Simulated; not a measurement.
**TiSi2: tensor shear ε_xz = +3.30 %**

Consider TiSi₂ (space group Fddd, No. 70; a = 4.806 Å, b = 8.265 Å, c = 8.565 Å). Axes: x, y, z lie along a, b, c of the conventional cell.

It is then changed as follows: a pure shear with ε_xz = ε_zx = 0.0330; the atoms relax in the strained cell.

The values are results of PBE, scalar-relativistic without spin-orbit coupling, not measurements. Settings: 13×13×13 k-points, 0.05 eV Fermi–Dirac smearing.

The volume per atom stays essentially unchanged (14.18 Å³ against 14.16 Å³) and the space group changes from Fddd (No. 70) to C2/c (No. 15). The energy grows by 20 meV/atom and the pressure (mean of the normal stresses, compression positive) goes from zero to 0.3 GPa. The band gap remains zero and the stress (xx, yy, zz, yz, xz, xy; compression positive) comes out as (0.4, 0.2, 0.4, 0.0, -6.9, 0.0) GPa (rough).

Final structure:

```yaml
crystal:
  lattice:
    - [0.14133, 4.13234, 4.28268]
    - [2.54443, 0.00000, 4.36198]
    - [2.40310, 4.13234, 0.07930]
  atoms:
    - { symbol: Si, position: [0.65663, 0.34337, 0.65663] }
    - { symbol: Si, position: [0.33019, 0.66981, 0.33019] }
    - { symbol: Si, position: [0.59337, 0.90663, 0.59337] }
    - { symbol: Si, position: [0.91981, 0.58019, 0.91981] }
    - { symbol: Ti, position: [0.99287, 0.00713, 0.99287] }
    - { symbol: Ti, position: [0.25713, 0.24287, 0.25713] }
```

Without a gap, meshes like the base's 13×13×13 leave anisotropic stresses uncertain by several tenths of a GPa, and small strain energies with them. Whether these cells are dynamically stable was not tested. All final runs are without spin polarisation.
